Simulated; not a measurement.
Start from SrTiO3 in the cubic perovskite structure (space group Pm-3m, No. 221).

```
CELL_PARAMETERS angstrom
      3.93647     0.00000     0.00000
      0.00000     3.93647     0.00000
      0.00000     0.00000     3.93647
ATOMIC_POSITIONS crystal
  Sr 0.00000 0.00000 0.00000
  Ti 0.50000 0.50000 0.50000
  O  0.00000 0.50000 0.50000
  O  0.50000 0.50000 0.00000
  O  0.50000 0.00000 0.50000
```

Cartesian axes are those of the cell as printed.

All numbers come from PBE (PAW; 420 eV plane waves; without spin-orbit coupling).

Strains are applied to the cell and any free atomic positions relax; under biaxial strain the out-of-plane vector relaxes too; under stress the whole cell relaxes.

One change was made to it. Results:

| quantity | base | after |
|---|---|---|
| energy relative to the base (free energy F) | 0 meV/atom | +7.7 meV/atom |
| smallest direct gap | 2.20 eV | 2.16 eV |

Question: Which of these changes matches the shifts?
(A) biaxial strain +2.56 %, plane normal [001], relaxed out of plane
(B) biaxial strain +0.75 %, plane normal [001], relaxed out of plane
(C) uniaxial strain ε_yy = +3.01 %
(D) uniaxial stress, 8 GPa compression along x

Answer: D, uniaxial stress, 8 GPa compression along x. For comparison, the energy relative to the base in the other runs: biaxial strain +2.56 %, plane normal [001], relaxed out of plane gives +16 meV/atom; biaxial strain +0.75 %, plane normal [001], relaxed out of plane gives +1.5 meV/atom; uniaxial strain ε_yy = +3.01 % gives +9.7 meV/atom.

Stability under load was not tested beyond the relaxation. The final runs are not spin-polarised. Many cubic perovskites are stable only at high temperature; tilts and polar distortions were not tested.
